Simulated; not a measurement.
CdS in the zinc blende type, held in plane at the (110) lattices named and relaxed along the normal. Left out are strains over 5 % and unequal in-plane strains.

Values marked by level come from PBE (plane waves to 420 eV, PAW); r2SCAN (plane waves to 500 eV, PAW); PBE with spin-orbit coupling (plane waves to 420 eV, PAW); HSE06 (plane waves to 420 eV, PAW); HSE06 with spin-orbit coupling (plane waves to 420 eV, PAW). Geometries and values that name no level are of the first. Values not marked SOC have no spin–orbit coupling. HSE06 ran on meshes of its own (5×4×5, 4×3×4, 5×3×5); its edges and gaps are taken over the mesh and over extra points off it, mostly where PBE has its edges.

```json
[
 {"in-plane lattice of": "BeTe", "in-plane strain (%)": "-4.410", "strain along the normal (%)": "4.59"},
 {"in-plane lattice of": "MgS", "in-plane strain (%)": "-3.840", "strain along the normal (%)": "3.93"},
 {"in-plane lattice of": "ZnSe", "in-plane strain (%)": "-3.250", "strain along the normal (%)": "withheld"},
 {"in-plane lattice of": "GaAs", "in-plane strain (%)": "-3.000", "strain along the normal (%)": "3.13"},
 {"in-plane lattice of": "InP", "in-plane strain (%)": "0.5900", "strain along the normal (%)": "-0.48"},
 {"in-plane lattice of": "MgSe", "in-plane strain (%)": "1.170", "strain along the normal (%)": "-1.05"},
 {"in-plane lattice of": "CdSe", "in-plane strain (%)": "4.570", "strain along the normal (%)": "-3.70"}
]
```

Problem. Fit y = a + b x to the rows shown by least squares, with x the second column and y the third, and predict the withheld row.

Solution. The fit gives a = 0.302 and b = -0.937, with a root-mean-square miss of 0.192 on the rows shown. At x = -3.250 it predicts 3.35; the run gives 3.29, a miss of +0.06.
